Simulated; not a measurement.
A geometry from early in the relaxation of the (110) surface of silicon, SH on every dangling bond (bottom of the slab: built like the top, H on every dangling bond, free).

```xyz
22
Lattice="3.8679 0.0000 0.0000 0.0000 5.4700 0.0000 0.0000 0.0000 33.5000" Properties=species:S:1:pos:R:3 pbc="T T T"
Si     0.0000     0.0000     9.2397
Si     1.9339     4.1025     9.2397
Si     1.9339     2.7350    11.1736
Si     0.0000     1.3675    11.1736
Si     0.0000     0.0000    13.1076
Si     1.9339     4.1025    13.1076
Si     1.9339     2.7350    15.0415
Si     0.0000     1.3675    15.0415
Si     0.0000     0.0000    16.9754
Si     1.9339     4.1025    16.9754
Si     1.9339     2.7350    18.9094
Si     0.0000     1.3675    18.9094
Si     0.0000     0.0000    20.8433
Si     1.9339     4.1025    20.8433
Si     1.9339     2.7350    22.7773
Si     0.0000     1.3675    22.7773
H      0.0000     0.8545     8.0313
H      1.9339     3.2480     8.0313
S      1.9339     3.6025    24.7555
H      2.0685     2.4803    25.4660
S      0.0000     0.5000    24.7555
H      0.0254     1.6283    25.4687
```

Slab: 22 atoms, 17.4 Å thick at the start with caps and adatoms; k 7x5x1, smearing 0.025 eV, dipole-corrected; one frame; no symmetry held; no spin, no spin-orbit, no U.

Q: Which of the free atoms feel forces over three tenths of the largest in PBE, and what are they? Held atoms (counted from 1): 7, 8, 9, 10.

A: 

```csv
atom,Fx (eV/Å),Fy,Fz
H22,0.11,0.79,-0.13
H20,0.07,-0.78,-0.13
Si16,0.00,0.74,-0.07
Si15,0.00,-0.74,-0.07
S19,-0.15,0.62,-0.12
S21,-0.03,-0.62,-0.12
Si1,0.00,-0.42,0.39
Si2,0.00,0.42,0.39
H17,0.00,0.24,-0.32
H18,0.00,-0.24,-0.32
Si13,-0.01,-0.24,0.20
Si14,0.01,0.24,0.20
```
